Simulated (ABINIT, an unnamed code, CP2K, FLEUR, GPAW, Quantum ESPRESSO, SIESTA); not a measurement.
# One structure in several programs: BPO4 (I-4, 6 atoms in the cell)

Self-consistent single point, at a second geometry (lattice scaled by 0.98). First geometry:

```xyz
6
Lattice="-2.1300 2.1300 3.2626 2.1300 -2.1300 3.2626 2.1300 2.1300 -3.2626" Properties=species:S:1:pos:R:3 pbc="T T T"
B      2.1300     0.0000     1.6313
P      0.0000     0.0000     0.0000
O      1.0997     0.5907     0.8266
O      0.5907     3.1603    -0.8266
O      1.0303     1.5393     4.0892
O      1.5393    -1.0303     2.4360
```

Shared settings, as the unnamed code writes them: kpoints.mp_grid.grid = 6 6 6; scf.occupations.method = fixed. Potentials and cutoffs stand in the table.

```json
[
 {"code": "unnamed code", "model": "PBEsol, PAW files made with PBE", "ΔF from the first geometry (meV/atom)": "101.5", "pressure (GPa)": "37.71", "largest force (eV/Å)": "2.909", "gap on the mesh (eV)": "8.450", "cutoff": "default"},
 {"code": "ABINIT", "model": "PBEsol, norm-conserving pseudopotentials (PseudoDojo nc-sr-04 PBEsol standard)", "ΔF from the first geometry (meV/atom)": "95.7", "pressure (GPa)": "36.34", "largest force (eV/Å)": "2.661", "gap on the mesh (eV)": "8.526", "cutoff": "42 Ha"},
 {"code": "GPAW", "model": "PBEsol, GPAW PAW datasets PBEsol (made by gpaw-setup)", "ΔF from the first geometry (meV/atom)": "114.2", "pressure (GPa)": "–", "largest force (eV/Å)": "3.440", "gap on the mesh (eV)": "8.499", "cutoff": "950 eV"},
 {"code": "FLEUR", "model": "PBEsol, all-electron FLAPW (FLEUR), scalar-relativistic valence", "ΔF from the first geometry (meV/atom)": "114.2", "pressure (GPa)": "–", "largest force (eV/Å)": "2.952", "gap on the mesh (eV)": "8.483", "cutoff": "Kmax 4.8 1/bohr"},
 {"code": "Quantum ESPRESSO", "model": "PBEsol, PseudoDojo standard norm-conserving (PBESOL) pseudopotentials", "ΔF from the first geometry (meV/atom)": "95.7", "pressure (GPa)": "36.35", "largest force (eV/Å)": "2.660", "gap on the mesh (eV)": "8.526", "cutoff": "85 Ry"},
 {"code": "CP2K", "model": "PBEsol, GPW, DZVP-MOLOPT-SR-GTH basis, GTH-PBE potentials (GTH_POTENTIALS)", "ΔF from the first geometry (meV/atom)": "114.5", "pressure (GPa)": "41.92", "largest force (eV/Å)": "3.253", "gap on the mesh (eV)": "9.074", "cutoff": "grid 450 Ry"},
 {"code": "SIESTA", "model": "GGA PBEsol, numerical atomic orbitals DZP, PseudoDojo PBEsol standard norm-conserving potentials (rewritten from UPF to PSML)", "ΔF from the first geometry (meV/atom)": "105.9", "pressure (GPa)": "39.28", "largest force (eV/Å)": "3.317", "gap on the mesh (eV)": "8.875", "cutoff": "grid 400 Ry"}
]
```

For the unnamed code (by 0.4 GPa) the energy change implies a higher mean pressure, against the two pressures, than for the other programs: a sign of finite-basis (Pulay) stress.

A dash marks a value that a program does not give, or that is left out as unsure.

Gaps are read on the mesh.

The spread over the programs that give each value: ΔF from the first geometry within 18.8 meV/atom; pressure within 5.58 GPa; largest force within 0.780 eV/Å; gap on the mesh within 0.624 eV.

CP2K and SIESTA use small atom-centred bases, whose incompleteness enters pressures, forces and empty levels differently from a plane-wave cutoff. FLEUR treats all electrons, but the usual bases taken here (sphere radii, linearisation, local orbitals, empty states) were not tested for convergence, so the values are no reference for the others. The unnamed code's pressure is given at a fixed set of plane waves, as the other plane-wave codes print theirs; with its correction for the finite basis it is 38.22 GPa (the shift of 0.51 GPa shows how far the cutoff is from converged). The pressure of GPAW is left out: its cutoff lies under the one at which its stress was checked. In the pressure, the unnamed code (by 1.36), CP2K (by 5.57) and SIESTA (by 2.94) lie more than 1 GPa from the median of the plane-wave programs. In the gap, CP2K (by 0.562) and SIESTA (by 0.362) lie more than 0.12 eV from the median of the plane-wave programs.

The starting cell comes from a database of computed structures (which also holds hypothetical and non-ambient phases and stackings), without a prior relaxation at this level. Its lattice was rescaled by a random factor within 2.5 % of one. For this run, on top of that: lattice scaled by 0.98.

Keys are those of the unnamed code.
